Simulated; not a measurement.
A 96-atom cell of H on the O site in polar orthorhombic HfO2, charge +1, off equilibrium (a step of a relaxation). These are PBE, PAW (plane waves to 420 eV) values and carry that method's errors. 2×2×2 shifted k-points, no spin polarisation. The relaxation began from host sites, with small random moves.

```
96
Lattice="10.588 0.000 0.000 0.000 10.138 0.000 0.000 0.000 10.202" Properties=species:S:1:pos:R:3 pbc="T T T"
Hf     0.124     1.399     1.198
Hf     2.582     1.417     3.945
Hf     2.829     3.736     1.313
Hf     5.150     3.731     3.867
H      0.709     0.367     3.117
O      1.231     2.745     0.037
O      1.409     2.604     2.617
O      1.905     0.364     0.666
O      3.354     4.699     3.152
O      3.831     2.352     0.040
O      4.080     2.353     2.595
O      4.570     4.731     0.587
Hf     0.156     1.343     6.469
Hf     2.480     1.348     8.960
Hf     2.846     3.739     6.457
Hf     5.127     3.727     8.976
O      0.720     0.338     8.296
O      1.208     2.659     5.133
O      1.432     2.721     7.686
O      1.893     0.307     5.635
O      3.362     4.735     8.259
O      3.891     2.376     5.175
O      4.084     2.342     7.700
O      4.596     4.726     5.692
Hf     0.166     6.422     1.324
Hf     2.478     6.414     3.857
Hf     2.852     8.796     1.313
Hf     5.097     8.801     3.865
O      0.715     5.398     3.135
O      1.212     7.815     0.068
O      1.405     7.832     2.643
O      1.938     5.417     0.603
O      3.303     9.784     3.174
O      3.867     7.426     0.050
O      4.078     7.403     2.589
O      4.553     9.809     0.578
Hf     0.187     6.405     6.442
Hf     2.471     6.431     8.978
Hf     2.821     8.788     6.426
Hf     5.131     8.782     8.962
O      0.731     5.404     8.257
O      1.197     7.764     5.173
O      1.435     7.794     7.708
O      1.934     5.384     5.669
O      3.359     9.795     8.252
O      3.849     7.414     5.148
O      4.077     7.418     7.702
O      4.565     9.811     5.702
Hf     5.465     1.357     1.336
Hf     7.782     1.361     3.872
Hf     8.107     3.736     1.315
Hf    10.426     3.714     3.874
O      6.001     0.342     3.134
O      6.499     2.722     0.053
O      6.751     2.727     2.599
O      7.218     0.339     0.595
O      8.651     4.719     3.130
O      9.130     2.365     0.039
O      9.398     2.282     2.617
O      9.878     4.735     0.599
Hf     5.493     1.341     6.428
Hf     7.753     1.340     8.984
Hf     8.108     3.727     6.430
Hf    10.405     3.724     8.983
O      6.002     0.347     8.247
O      6.520     2.723     5.144
O      6.735     2.724     7.703
O      7.248     0.363     5.700
O      8.656     4.732     8.249
O      9.167     2.349     5.161
O      9.379     2.344     7.702
O      9.901     4.707     5.705
Hf     5.476     6.428     1.314
Hf     7.745     6.395     3.872
Hf     8.115     8.786     1.331
Hf    10.382     8.659     3.917
O      5.999     5.410     3.135
O      6.509     7.798     0.048
O      6.721     7.788     2.606
O      7.223     5.413     0.585
O      8.750     9.810     3.149
O      9.153     7.422     0.043
O      9.368     7.398     2.603
O      9.879     9.782     0.630
Hf     5.467     6.427     6.422
Hf     7.766     6.420     8.972
Hf     8.115     8.799     6.419
Hf    10.409     8.769     8.964
O      6.002     5.417     8.237
O      6.507     7.796     5.144
O      6.733     7.797     7.700
O      7.233     5.412     5.692
O      8.652     9.791     8.252
O      9.157     7.396     5.134
O      9.373     7.411     7.686
O      9.866     9.802     5.670
```

Which atoms (counted from 1) feel the largest forces, and how much energy is released by the end of this relaxation?


```csv
atom,Fx,Fy,Fz,size (eV/Å)
Hf1,0.58,-0.29,1.35,1.49
Hf2,-1.13,-0.49,-0.58,1.36
Hf76,0.13,1.12,-0.36,1.18
Hf27,-0.84,0.32,0.18,0.92
Hf13,0.19,-0.01,-0.83,0.86
Hf3,-0.31,-0.45,0.35,0.65
```
Relaxation lowers the energy by 0.33 eV.
